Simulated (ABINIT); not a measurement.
**A self-consistent single point of CaSe (Fm-3m, 2 atoms in the cell) with ABINIT**

Method: PBE, norm-conserving pseudopotentials (PseudoDojo nc-sr-05 PBE standard) (plane waves; ABINIT).

Input as run:

```
# CaSe, PseudoDojo nc-sr-05 PBE standard
pp_dirpath "./"
pseudos "Ca.upf, Se.upf"
acell 3*1.0
rprim
        -0.0000000000    5.5935893289    5.5935893289
         5.5935893289   -0.0000000000    5.5935893289
         5.5935893289    5.5935893289   -0.0000000000
natom 2
ntypat 2
znucl 20 34
typat 1 2
xcart
         0.0000000000    0.0000000000    0.0000000000
         2.9600000000    2.9600000000    2.9600000000
      Angstrom
ecut 43 Ha
occopt 3
tsmear 0.00073499
nband 18
kptopt 1
ngkpt 5 5 5
nshiftk 1
shiftk 0 0 0
nstep 60
tolvrs 1.0e-11
prtwf 0
prtden 0
enunit 1
```

Output (repeated stretches shortened):

```
 Symmetries : space group Fm -3 m (#225); Bravais cF (face-center cubic)

 -outvars: echo values of preprocessed input variables --------
            acell      1.0000000000E+00  1.0000000000E+00  1.0000000000E+00 Bohr
             ecut      4.30000000E+01 Hartree
           enunit           1
              ixc     -101130
         kptrlatt        5    0    0      0    5    0      0    0    5
          kptrlen      3.95526495E+01
            natom           2
            nband          18
            ngfft          48      48      48
             nkpt          10
            nstep          60
             nsym          48
           ntypat           2
           occopt           3
            rprim     -0.0000000000E+00  5.5935893289E+00  5.5935893289E+00
                       5.5935893289E+00 -0.0000000000E+00  5.5935893289E+00
                       5.5935893289E+00  5.5935893289E+00 -0.0000000000E+00
          spgroup         225
           tolvrs      1.00000000E-11
           tsmear      7.34990000E-04 Hartree
            typat      1  2
             xred      0.0000000000E+00  0.0000000000E+00  0.0000000000E+00
                       5.0000000000E-01  5.0000000000E-01  5.0000000000E-01
            znucl       20.00000   34.00000

== DATASET  1 ==================================================================

 Real(R)+Recip(G) space primitive vectors, cartesian coordinates (Bohr,Bohr^-1):
 R(1)=  0.0000000  5.5935893  5.5935893  G(1)= -0.0893880  0.0893880  0.0893880
 R(2)=  5.5935893  0.0000000  5.5935893  G(2)=  0.0893880 -0.0893880  0.0893880
 R(3)=  5.5935893  5.5935893  0.0000000  G(3)=  0.0893880  0.0893880 -0.0893880
 Unit cell volume ucvol=  3.5002715E+02 bohr^3
 Angles (23,13,12)=  6.00000000E+01  6.00000000E+01  6.00000000E+01 degrees

 getcut: wavevector=  0.0000  0.0000  0.0000  ngfft=  48  48  48
         ecut(hartree)=     43.000   => boxcut(ratio)=   2.05559

12 -101130 2 -1 1766                          pspcod,pspxc,lmax,lloc,mmax
     nproj     2     2     2

12 -101130 2 -1 1214                          pspcod,pspxc,lmax,lloc,mmax
     nproj     2     2     2

   1.08855400E+03                                ecore*ucvol(ha*bohr**3)

_setup2: Arith. and geom. avg. npw (full set) are    4713.496    4713.481

--- !BeginCycle
solver: {iscf: 7, nstep: 60, nline: 4, wfoptalg: 0, }
tolerances: {tolvrs: 1.00E-11, }
...

     iter   Etot(hartree)      deltaE(h)  residm     vres2
 ETOT  1  -159.42905139533    -1.594E+02 1.127E+00 2.598E+01
 ETOT  2  -160.09468128162    -6.656E-01 4.295E-02 2.811E+01
 ETOT  3  -160.09749639617    -2.815E-03 6.567E-03 1.431E+00
 ETOT  4  -160.09765169932    -1.553E-04 9.954E-03 5.185E-02
 ETOT  5  -160.09765591575    -4.216E-06 1.413E-02 9.824E-03
 ETOT  6  -160.09765683793    -9.222E-07 3.400E-03 1.994E-04
 ETOT  7  -160.09765685474    -1.680E-08 2.016E-03 5.193E-06
 ETOT  8  -160.09765685521    -4.725E-10 6.405E-04 1.143E-07
 ETOT  9  -160.09765685522    -1.191E-11 5.448E-04 1.148E-08
 ETOT 10  -160.09765685523    -8.129E-12 6.545E-04 1.621E-11
 ETOT 11  -160.09765685522     1.046E-11 5.237E-04 3.292E-12

 At SCF step   11       vres2   =  3.29E-12 < tolvrs=  1.00E-11 =>converged.

 Cartesian components of stress tensor (hartree/bohr^3)
  sigma(1 1)= -3.21898058E-05  sigma(3 2)=  0.00000000E+00
  sigma(2 2)= -3.21898058E-05  sigma(3 1)=  0.00000000E+00
  sigma(3 3)= -3.21898058E-05  sigma(2 1)=  0.00000000E+00

 ----iterations are completed or convergence reached----

 reduced coordinates (array xred) for    2 atoms
       0.000000000000      0.000000000000      0.000000000000
       0.500000000000      0.500000000000      0.500000000000
 cartesian forces (eV/Angstrom) at end:
    1     -0.00000000000000    -0.00000000000000    -0.00000000000000
    2     -0.00000000000000    -0.00000000000000    -0.00000000000000
 frms,max,avg= 0.0000000E+00 0.0000000E+00   0.000E+00  0.000E+00  0.000E+00 e/A
 length scales=  1.000000000000  1.000000000000  1.000000000000 bohr
              =  0.529177208590  0.529177208590  0.529177208590 angstroms
 Fermi (or HOMO) energy (eV) =   4.90236   Average Vxc (eV)=  -9.51589
 Eigenvalues (   eV  ) for nkpt=  10  k points:
 kpt#   1, nband= 18, wtk=  0.00800, kpt=  0.0000  0.0000  0.0000 (reduced coord)
 -41.81372  -41.81372  -41.80590  -41.80590  -41.80590  -35.67922  -16.66324  -16.66324
 -16.66324   -7.67524    4.11438    4.11438    4.11438    7.44501    7.82189    7.82189
   7.82804    8.38387
 prteigrs : prtvol=0 or 1, do not print more k-points.

--- !EnergyTerms
comment             : Components of total free energy in Hartree
kinetic             :  9.16791459227857E+01
hartree             :  4.54539426686024E+01
xc                  : -3.16200611966736E+01
Ewald energy        : -8.85355227680457E+01
psp_core            :  3.10991304614923E+00
local_psp           : -1.30439544797949E+02
non_local_psp       : -4.97455297300881E+01
internal            : -1.60097656855219E+02
'-kT*entropy'       :  8.15359274182765E-16
total_energy        : -1.60097656855219E+02
total_energy_eV     : -4.35647879577393E+03
band_energy         : -2.16378578559226E+01
...

-Cartesian components of stress tensor (GPa)         [Pressure=  9.4706E-01 GPa]
- sigma(1 1)= -9.47056625E-01  sigma(3 2)=  0.00000000E+00
- sigma(2 2)= -9.47056625E-01  sigma(3 1)=  0.00000000E+00
- sigma(3 3)= -9.47056625E-01  sigma(2 1)=  0.00000000E+00

 Calculation completed.
```

The run converged in 11 iterations.

The starting cell has typed, rounded lattice constants, without a prior relaxation at this level.

Cost on one core of a shared machine: roughly 40 s.
